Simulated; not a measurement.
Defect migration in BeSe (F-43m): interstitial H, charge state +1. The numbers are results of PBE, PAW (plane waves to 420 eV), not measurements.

Settings: 64 host sites, the relaxed PBE lattice, the Γ point alone, smearing 0.01 eV, spin-restricted, no image-charge correction. No zero-point or tunnelling terms. The charge state is imposed; whether it is stable for some Fermi level was not computed. Sites that were not tried may lie lower.

Barriers: single points on a 2×2×2 k-point mesh shifted by half a step at the bands' geometries.

The step: a concerted move, in which H travels most. Atoms about the jump, Cartesian Å from the middle of the jump, before and after:

```json
[
 {"atom": "H1", "x0": "0.00", "y0": "0.65", "z0": "0.65", "x1": "0.00", "y1": "-0.65", "z1": "-0.65"},
 {"atom": "Be2", "x0": "1.09", "y0": "-0.42", "z0": "-0.38", "x1": "1.09", "y1": "0.38", "z1": "0.42"},
 {"atom": "Se3", "x0": "-0.83", "y0": "1.50", "z0": "1.53", "x1": "-0.62", "y1": "1.31", "z1": "1.35"},
 {"atom": "Se4", "x0": "-0.62", "y0": "-1.35", "z0": "-1.31", "x1": "-0.83", "y1": "-1.53", "z1": "-1.50"},
 {"atom": "Be5", "x0": "-2.00", "y0": "-0.06", "z0": "2.70", "x1": "-1.90", "y1": "-0.04", "z1": "2.63"},
 {"atom": "Be6", "x0": "-1.90", "y0": "-2.63", "z0": "0.04", "x1": "-2.00", "y1": "-2.70", "z1": "0.06"},
 {"atom": "Be7", "x0": "-2.00", "y0": "2.67", "z0": "-0.03", "x1": "-1.90", "y1": "2.59", "z1": "0.00"},
 {"atom": "Be8", "x0": "-1.90", "y0": "0.00", "z0": "-2.59", "x1": "-2.00", "y1": "0.03", "z1": "-2.67"},
 {"atom": "Se9", "x0": "-3.20", "y0": "-1.31", "z0": "1.31", "x1": "-3.20", "y1": "-1.31", "z1": "1.31"},
 {"atom": "Se10", "x0": "-3.20", "y0": "1.28", "z0": "-1.28", "x1": "-3.20", "y1": "1.28", "z1": "-1.28"},
 {"atom": "Se11", "x0": "2.02", "y0": "-1.35", "z0": "1.32", "x1": "2.02", "y1": "-1.32", "z1": "1.35"},
 {"atom": "Se12", "x0": "2.02", "y0": "1.28", "z0": "-1.31", "x1": "2.02", "y1": "1.31", "z1": "-1.28"}
]
```

### Question
Give the saddle-point geometry and the barrier.

### Answer

```
atom      x      y      z
----  -----  -----  -----
H1    -0.67  -0.02   0.02
Be2    0.91  -0.02   0.02
Se3   -0.67   1.26   1.30
Se4   -0.67  -1.30  -1.25
Be5   -1.95  -0.06   2.65
Be6   -1.95  -2.65   0.07
Be7   -1.95   2.61  -0.02
Be8   -1.95   0.03  -2.60
Se9   -3.22  -1.32   1.33
Se10  -3.22   1.29  -1.28
Se11   2.01  -1.34   1.34
Se12   2.01   1.30  -1.30
```
It lies 0.27 eV above the start and 0.27 eV above the end. The saddle point's order was not checked, and it lies on a symmetry element of the cell, where a band can be held.
